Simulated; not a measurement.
The reference is Sn in the diamond structure (space group Fd-3m, No. 227; a = 6.656 Å; relaxed with 0.1 eV smearing). Axes: x, y, z lie along the cube axes.

All numbers come from PBE/PAW, no SOC.

Strains are applied to the cell and any free atomic positions relax.

One change was made to it. Results:

| quantity | base | after |
|---|---|---|
| energy relative to the base (free energy F) | 0 meV/atom | +4.6 meV/atom |
| shortest interatomic distance | 288.2 pm | 287.0 pm |

### Question
Which change produced these results?
A) tensor shear ε_xy = +0.29 %
B) tensor shear ε_xy = +2.00 %
C) tensor shear ε_xy = +0.86 %

### Answer
B, tensor shear ε_xy = +2.00 %. For comparison, the energy relative to the base in the other runs: tensor shear ε_xy = +0.86 % gives +0.9 meV/atom; tensor shear ε_xy = +0.29 % gives +0.1 meV/atom.

Whether these cells are dynamically stable was not tested.
